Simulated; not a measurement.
Mo with two functionals, tensor shear ε_xz = −0.94 %

The reference is Mo in the bcc (W type) structure (space group Im-3m, No. 229; a = 3.161 Å; relaxed with 0.1 eV smearing). Axes: x, y, z lie along the cube axes.

(Cell as relaxed with PBE.)

Levels (PAW): PBE (420 eV, no spin-orbit coupling); r2SCAN (500 eV, no spin-orbit coupling).

Each level relaxes its own structure.

```tsv
base	PBE	r2SCAN
volume per atom	15.79 Å³	15.64 Å³
lattice parameter a	316.1 pm	315.1 pm
band gap	zero	zero
```

Perturbation: tensor shear ε_xz = −0.94 % (engineering shear γ = -0.0188), atoms relaxed at fixed cell.

| quantity | PBE | r2SCAN |
|---|---|---|
| shortest interatomic distance | 272.1 pm | 271.2 pm |
| energy relative to the base (free energy F) | +1.7 meV/atom | +1.8 meV/atom |
| pressure (mean of the normal stresses, compression positive) | 0.1 GPa | 0.1 GPa |

PBE's shortest interatomic distance lies 0.9 pm above r2SCAN's (0.3 %); the two agree on the pressure. Neither level is exact; r2SCAN is the comparison here, not a measurement.

The cells carry an imposed strain or load. No phonon test of stability was made. All final runs are without spin polarisation.
